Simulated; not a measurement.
AlCl₃ (C2/m, No. 12), treated with r²SCAN-D4 (PAW).

Numerical settings: plane-wave cutoff 560 eV, 8×8×6 k mesh (along the axes of the cell as run), Fermi–Dirac smearing 0.01 eV, scalar-relativistic PAW data made under PBE.

Shape and atoms are relaxed at each volume.

Pressure at four volumes; x = ln(V/22.372 Å³). One pressure is withheld.

```tsv
V (Å³/atom)	x	P (GPa)
21.477	-0.0408	?
21.924	-0.0202	0.386
22.372	0.0000	0.000
23.267	0.0392	-0.522
```

Question: Pass a parabola P(x) through the three rows shown, estimate the bulk modulus and its pressure derivative near zero pressure, and predict the withheld pressure.

Answer: Slopes between the rows: (0.000 − (0.386))/(0.0000 − (-0.0202)) = -19.11 and (-0.522 − (0.000))/(0.0392 − (0.0000)) = -13.32 GPa. Their difference over the span 0.0594 is c = 5.79/0.0594 = 97.5 GPa, so P(x) = 0.386 + (-19.11)(x − (-0.0202)) + 97.5 (x − (-0.0202))(x − (0.0000)). At the middle row B = −dP/dx = −[-19.11 + 97.5 × 0.0202] = 17.1 GPa, and B′ = dB/dP = 2c/B = 11.4. At x = -0.0408 the parabola gives 0.862 GPa; the run gives 0.871 GPa. The Birch–Murnaghan fit to the energies at all volumes has B0 = 17.0 GPa and B′ = 11.8.

Note: the bulk modulus comes from volumes at which shape and atoms were relaxed.
